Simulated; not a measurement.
## GaAgS2, response to strain

Take GaAgS₂ in the chalcopyrite structure (space group I-42d, No. 122) as the base.

```
CELL_PARAMETERS angstrom
     -2.82565     2.82565     5.24939
      2.82565    -2.82565     5.24939
      2.82565     2.82565    -5.24939
ATOMIC_POSITIONS crystal
  Ag 0.75000 0.25000 0.50000
  Ag 0.00000 0.00000 0.00000
  Ga 0.25000 0.75000 0.50000
  Ga 0.50000 0.50000 0.00000
  S  0.15673 0.12500 0.53173
  S  0.59327 0.62500 0.46827
  S  0.37500 0.84327 0.96827
  S  0.87500 0.40673 0.03173
```

Cartesian axes are those of the cell as printed.

Strains are applied to the cell and any free atomic positions relax; under biaxial strain the out-of-plane vector relaxes too.

The values are results of an electronic-structure code, PBEsol, PAW, cutoff 420 eV, no spin-orbit coupling, not measurements.

Notes on the quantities. energy relative to the base: free energy F; pressure: mean of the normal stresses, compression positive.

| variant | energy relative to the base | band gap | pressure | volume per atom | hole mass |
|---|---|---|---|---|---|
| base | 0 meV/atom | 0.93 eV | 0.00 GPa | 20.96 Å³ | 0.14 mₑ along c, 1.1 mₑ across (at Γ) |
| biaxial strain −4.11 %, plane normal [001], relaxed out of plane | +16 meV/atom | 0.97 eV | 2.08 GPa | 20.40 Å³ | 0.14 mₑ out of plane, 1.1 mₑ in plane (at Γ) |
| biaxial strain −2.23 %, plane normal [001], relaxed out of plane | +4.6 meV/atom | 0.94 eV | 1.07 GPa | 20.68 Å³ | 0.14 mₑ out of plane, 1.00 mₑ in plane (at Γ) |
| biaxial strain +0.74 %, plane normal [001], relaxed out of plane | +0.5 meV/atom | 0.93 eV | -0.32 GPa | 21.04 Å³ | 0.15 mₑ out of plane, 1.1 mₑ in plane (at Γ) |
| biaxial strain +3.42 %, plane normal [001], relaxed out of plane | +9.5 meV/atom | 0.93 eV | -1.38 GPa | 21.26 Å³ | 0.15 mₑ out of plane, 1.5 mₑ in plane (at Γ) |
| uniaxial strain ε_xx = −0.29 % | +0.1 meV/atom | 0.94 eV | 0.22 GPa | 20.90 Å³ | 0.15 mₑ along z, 1.1 mₑ across (at Γ) |
| uniaxial strain ε_yy = +2.87 % | +4.9 meV/atom | 0.85 eV | -1.96 GPa | 21.56 Å³ | 1.2 mₑ along x, 1.2 mₑ along y, 0.14 mₑ along z (at Γ) |
| uniaxial strain ε_zz = −0.99 % | +0.6 meV/atom | 0.97 eV | 0.72 GPa | 20.75 Å³ | 0.15 mₑ along z, 1.1 mₑ across (at Γ) |
| tensor shear ε_xz = +0.82 % | +0.5 meV/atom | 0.93 eV | -0.01 GPa | 20.95 Å³ | – |

Masses are band curvatures over ±0.01 Å⁻¹ around the edge. No phonon test of stability was made.
